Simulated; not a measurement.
ZnSiP2: response to strain

The reference is ZnSiP2 in the chalcopyrite structure (space group I-42d, No. 122; a = 5.419 Å, c = 10.540 Å). Axes: x, y, z lie along a, b, c of the conventional cell.

Strains are applied to the cell and any free atomic positions relax.

The values are results of PBE (PAW; 420 eV plane waves; no spin-orbit coupling), not measurements.

Notes on the quantities. pressure: mean of the normal stresses, compression positive.

| case | hole mass | gap character | band gap | pressure | electron mass |
|---|---|---|---|---|---|
| base | 0.16 mₑ along c, 0.40 mₑ across (at Γ) | direct at Γ | 1.36 eV | 0.00 GPa | 1.5 mₑ along c, 0.26 mₑ across (at Γ) |
| uniaxial strain ε_xx = −3.00 % | 0.18 mₑ along x, 0.45 mₑ along y, 0.36 mₑ along z (at Γ) | indirect, Γ → X–F₂ (33 % along) | 1.26 eV | 2.72 GPa | 0.68 mₑ along x, 0.26 mₑ across (off the special points) |
| uniaxial strain ε_xx = −2.25 % | – | indirect, Γ → X–F₂ (33 % along) | 1.32 eV | 2.00 GPa | 0.66 mₑ along x, 0.27 mₑ along y, 0.25 mₑ along z (off the special points) |
| uniaxial strain ε_xx = −1.50 % | 0.16 mₑ along z, 0.40 mₑ across (at Γ) | – | 1.36 eV | 1.31 GPa | 0.64 mₑ along x, 0.27 mₑ along y, 0.25 mₑ along z (off the special points) |
| uniaxial strain ε_xx = −0.75 % | 0.16 mₑ along z, 0.40 mₑ across (at Γ) | direct at Γ | 1.37 eV | 0.64 GPa | 1.4 mₑ along z, 0.26 mₑ across (at Γ) |

Masses are band curvatures over ±0.01 Å⁻¹ around the edge. Whether these cells are dynamically stable was not tested. Labels are those of the standard path for the cell's own space group.
